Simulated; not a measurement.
Formation energies of neutral defects against the elements (graphite for carbon, diatomic gases, S8), in 4H silicon carbide (eV), each at one geometry relaxed with PBE and evaluated with PBE, r2SCAN. Cell and caveats: 96-site cell; 2×2×2 shifted k-points; charged states image-corrected; no spin–orbit coupling; corrections pass 1 eV, so highly charged states may be off by several tenths; flagged in the runs: for some of the defects a doubtful potential alignment, a host whose relaxation on this sampling wasn't shown to rest, a strain field that reaches the edge of the cell.

| defect | x: PBE (eV) | y: r2SCAN (eV) |
|---|---|---|
| N on the C site [the C(k) site] | 0.30 | 0.46 |
| Ge on the Si site [the Si(h) site] | 1.35 | 1.33 |
| Ge on the Si site [the Si(k) site] | 1.39 | 1.36 |
| Sn on the Si site [the Si(k) site] | 2.98 | 2.78 |
| As on the Si site [the Si(k) site] | 3.65 | 3.91 |
| W on the Si site [the Si(h) site] | 4.52 | 4.43 |
| N on the Si site [the Si(k) site] | 6.00 | 6.49 |
| Al on the C site [the C(h) site] | 7.21 | 7.61 |
| Mg on the Si site [the Si(k) site] | 4.38 | ? |

Problem. Fit a straight line to the 8 complete rows and predict the last.

Solution. Means: x = 3.425, y = 3.546; Sxx = 40.617, Sxy = 43.044. Slope 43.044 / 40.617 = 1.06, intercept 3.546 − 1.06 × 3.425 = -0.08 eV; the rows scatter by 0.22 eV about the line, and R² = 0.99. Prediction: -0.08 + 1.06 × 4.38 = 4.56 eV. The calculation gave 4.39 eV, 0.17 eV below the line, within its scatter.
